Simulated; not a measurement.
BaTiO3: O on a Ti site (antisite), symmetric start

Take a 10-atom supercell of BaTiO$_{3}$ (space group P4mm, No. 99; a = 3.972 Å, c = 4.113 Å) at its relaxed geometry as the base.

Perturbation: one Ti atom is replaced by O, atoms relaxed at fixed cell. Displacements are measured relative to the Ba atoms, since the origin along the polar axis is free.

Method: r2SCAN, PAW, 500 eV (spin-orbit coupling left out). k-mesh 6×6×6 (Γ-centred); smearing 0.01 eV (Fermi–Dirac).

```csv
quantity,base,changed,shift
pressure,0.0 GPa,12.6 GPa,+12.6 GPa
energy gained by relaxation,–,2.57 eV,–
largest displacement of a host atom from its site in the perfect cell,–,0.32 Å,–
shift of the substituted atom off its lattice site,–,0.27 Å,–
```

Final structure:

```
CELL_PARAMETERS angstrom
      3.97219    -3.97219     0.00000
      0.00000     3.97219    -4.11302
      0.00000     3.97219     4.11302
ATOMIC_POSITIONS crystal
  O  0.50000 0.23420 0.76580
  Ti 0.50000 0.75437 0.24563
  Ba 0.00000 0.52552 0.47448
  Ba 0.00000 0.02552 0.97448
  O  0.50000 0.08414 0.91586
  O  0.50000 0.54369 0.45631
  O  0.50000 0.03624 0.42295
  O  0.50000 0.57705 0.96376
  O  0.95918 0.03624 0.42295
  O  0.04082 0.57705 0.96376
```

The magnetic state is the one reached from the starting moments; the real material's order can differ, and small cells can't hold many antiferromagnetic ones. In so small a cell the defect repeats every few ångströms: this is an ordered compound, not a dilute defect. The mesh was chosen for an insulator and is coarse for the gapless case. The defect started on the symmetric site and kept its symmetry, so it may sit on a saddle. Local moments survive in the defect cell but cancel in total; another magnetic solution may exist. No Hubbard U is applied, and correlation can decide whether such a compound is a metal. Spin-polarised in the final run: O on a Ti site (antisite); the other runs are not. The defect cell ends with a total moment of 0.0 μB and an absolute moment of 3.35 μB.
